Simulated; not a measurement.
Band offset of GaAs/AlAs (0001) on GaAs by the potential line-up, from a (0001) superlattice of 6 layers of GaAs and 6 of AlAs (both in the wurtzite type), in-plane lattice that of GaAs strained by -1 %; the cell holds Ga6As12Al6 (GaAs and AlAs held in this type, which need not be the stable form). Offsets are the edge of AlAs less that of GaAs.

Levels used, each named beside its values: PBE (plane waves to 420 eV, PAW); HSE06 (plane waves to 420 eV, PAW). Geometries and values that name no level are of the first. No spin–orbit coupling; PBE gaps are too small against experiment. Its k-point mesh 9×9×1, Fermi–Dirac width 0.01 eV. HSE06 ran on meshes of its own (6×6×3); its edges and gaps are taken over the mesh and over extra points off it, mostly where PBE has its edges.

| quantity (eV) | GaAs | AlAs |
|---|---|---|
| valence edge over the bulk's mean potential (HSE06) | 1.441 | 0.821 |
| conduction edge over the same (HSE06) | 2.529 | 3.136 |

In the superlattice the mean electrostatic potential energy in AlAs lies +0.139 eV against that in GaAs (PBE).

**Question.** Work out the offsets and the type of alignment.

**Answer.** Valence: 0.821 − (1.441) + (+0.139) = -0.48 eV. Conduction: 3.136 − (2.529) + (+0.139) = +0.75 eV. The junction is type I (straddling).
